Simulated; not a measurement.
Consider CdSe in the zinc blende structure (space group F-43m, No. 216; a = 6.082 Å).

The change: every lattice vector is stretched by 1.46 %; the atoms relax in the strained cell.

Levels (PAW): PBEsol (420 eV, no spin-orbit coupling); r2SCAN (500 eV, no spin-orbit coupling); HSE06 (420 eV, no spin-orbit coupling).

One geometry, relaxed with PBEsol, under each level:

Notes on the quantities. hole mass: degenerate bands, along [100].

```csv
level,band gap,lowest conduction level above the VBM at special points,electron mass,hole mass,pressure
PBEsol,0.40 eV,Γ 0.40 eV; L 2.24 eV; X 3.09 eV; K 3.61 eV,0.042 mₑ (at Γ),"0.043, 0.70, 0.70 mₑ (at Γ)",-2.05 GPa
r2SCAN,1.00 eV,Γ 1.00 eV; L 2.81 eV; X 3.54 eV; K 4.10 eV,0.091 mₑ (at Γ),"0.096, 0.72, 0.72 mₑ (at Γ)",-0.90 GPa
HSE06,1.44 eV,Γ 1.44 eV; L 3.31 eV; X 4.02 eV,–,–,–
```

Single points use the geometry relaxed with PBEsol. Their cutoffs differ, which shifts pressures a little. Masses are band curvatures over ±0.01 Å⁻¹ around the edge. No phonon test of stability was made.
